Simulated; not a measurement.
# CsPbCl3, response to strain

The reference is CsPbCl3 in the cubic perovskite structure (space group Pm-3m, No. 221; a = 5.619 Å). Axes: x, y, z lie along the cube axes.

Strains are applied to the cell and any free atomic positions relax; under biaxial strain the out-of-plane vector relaxes too.

The values are results of PBEsol, no spin-orbit coupling, not measurements.

| biaxial strain, plane normal [111], relaxed out of plane (%) | out-of-plane strain (%) |
|---|---|
| 0 | 0.00 |
| 0.5 | ? |
| 1 | -1.39 |
| 1.5 | -2.07 |
| 2 | -2.71 |
| 2.5 | -3.36 |

Task: Fit ε⊥ = −νε + γε² (strains in %) to the rows shown and predict the withheld row.

Result: Least squares on the printed values gives ν = 1.42 (the biaxial Poisson response) and γ = 0.033 (largest residual 0.01 %); this predicts -0.70 %, and the run gives -0.70 %, in agreement.

No phonon test of stability was made. Many cubic perovskites are stable only at high temperature; tilts and polar distortions were not tested. This is not the structure that CsPbCl3 has at room temperature and ambient pressure.
